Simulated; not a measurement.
F on the 1x1 (110) surface of zinc-blende GaAs (cut with top plane As + Ga), one in a 2x1 cell, started at the site 'bridge As-Ga (span 5.0 Å)'

These are PBE (plane waves to 420 eV, PAW) values and carry that method's errors.

Slab: 21 atoms, 8.6 Å thick at the start under the adsorbate (thin: gaps and levels are the slab's own); k 3x4x1, smearing 0.01 eV, dipole-corrected; 8 atoms held, the rest relaxed; no symmetry held; spin-polarised, ending with about 0.8 μB a cell, a value that depends on the mesh; orders that need a larger cell were not tried, no spin-orbit, no U, no dispersion correction. The slab shows no gap over 0.04 eV on its mesh. At the end it is bonded to Ga. In PBE it is, or lies within 0.03 eV of, the lowest of the starts that converged.

```yaml
adsorption energy against ½ F2(g): -2.67 eV
work_function_of_the_top_face: 5.93 eV
change_of_the_step_from_the_bottom_to_the_top_vacuum_level_against_the_clean_slab: 1.03 eV
energy_released_by_relaxation: 1.55 eV
height of the binding atom over the mean of the host atoms within 0.3 Å of the top one: 1.027 Å
nearest_host_atoms_of_the_binding_atom: Ga at 1.80 Å, As at 3.37 Å, As at 3.53 Å
largest_move_of_a_host_atom: 0.59 Å
note: in the relaxation the adsorbate left its starting site by 1.2 Å
cost: very roughly 2.1 core-hours
```

A negative adsorption energy means that the adsorbate is more stable on the surface than in its reference.
